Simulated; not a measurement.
```
CELL_PARAMETERS angstrom
      4.74343     0.00000     0.00000
      0.00000     4.74343     0.00000
      0.00000     0.00000    36.92255
ATOMIC_POSITIONS crystal
  Ga 0.00000 0.00000 0.00166
  Sb 0.50000 0.00000 0.04078
  Ga 0.50000 0.50000 0.07977
  Sb 0.00000 0.50000 0.11878
  Ga 0.00000 0.00000 0.15774
  Sb 0.50000 0.00000 0.19669
  Ga 0.50000 0.50000 0.23564
  Sb 0.00000 0.50000 0.27459
  Ga 0.00000 0.00000 0.31361
  Sb 0.50000 0.00000 0.35260
  Ga 0.50000 0.50000 0.39171
  Sb 0.00000 0.50000 0.43056
  In 0.00000 0.00000 0.47495
  Sb 0.50000 0.00000 0.51919
  In 0.50000 0.50000 0.56352
  Sb 0.00000 0.50000 0.60789
  In 0.00000 0.00000 0.65229
  Sb 0.50000 0.00000 0.69669
  In 0.50000 0.50000 0.74109
  Sb 0.00000 0.50000 0.78549
  In 0.00000 0.00000 0.82986
  Sb 0.50000 0.00000 0.87419
  In 0.50000 0.50000 0.91843
  Sb 0.00000 0.50000 0.96282
```

Computed with PBE (plane waves to 420 eV, PAW). Spin–orbit coupling is left out; with elements this heavy it can move edges by tenths of an eV. Its k-point mesh 7×7×1, Fermi–Dirac width 0.01 eV.

Question: This cell holds two materials in layers. Name them, and give its gap.

Answer: A (001) superlattice of 6 double layers of GaSb and 6 of InSb (both in the zinc blende type), in-plane lattice that of InSb strained by +1 %; the cell holds Ga6Sb12In6.
* **strain of bulk GaSb held on this lattice, in plane and along the normal**: +7.94 %, then -7.34 %
* **strain of bulk InSb held on this lattice, in plane and along the normal**: +1.09 %, then -1.29 %
* **PBE gap of the superlattice over the mesh and listed points off it**: 0.18 eV, an upper bound, since the band edges may lie between these points (the mesh alone gives 0.26 eV)
